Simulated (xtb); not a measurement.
xtb 6.7.1, GFN2-xTB: Mg(acac)(nacnac)(OH2)2, 43 atoms. The geometry is a generated start, not checked to be a minimum at this level.

* **run flags**: --grad
* **method**: GFN2-xTB
* **--acc**: 1 (default)
* **--etemp (K)**: 300 (default)
* **basis functions**: 106
* **valence electrons**: 108

One run each on 1 thread. Values of broydamp tried: 0.02, 0.05, 0.1, 0.2, 0.4 (default), 0.6, 0.8, 1.

Q: Which value of broydamp needs the fewest SCC iterations, and what happens away from it?

A: Fewest SCC iterations, within one of each other: 0.2 with 14, 0.4 (default) with 13, 0.6 with 13. The count rises to 21 at 0.02. All converge to one solution.

| broydamp | SCC iterations | end |
|---|---|---|
| 0.02 | 21 | same solution |
| 0.05 | 19 | same solution |
| 0.1 | 17 | same solution |
| 0.2 | 14 | same solution |
| 0.4 (default) | 13 | same solution |
| 0.6 | 13 | same solution |
| 0.8 | 15 | same solution |
| 1 | 15 | same solution |
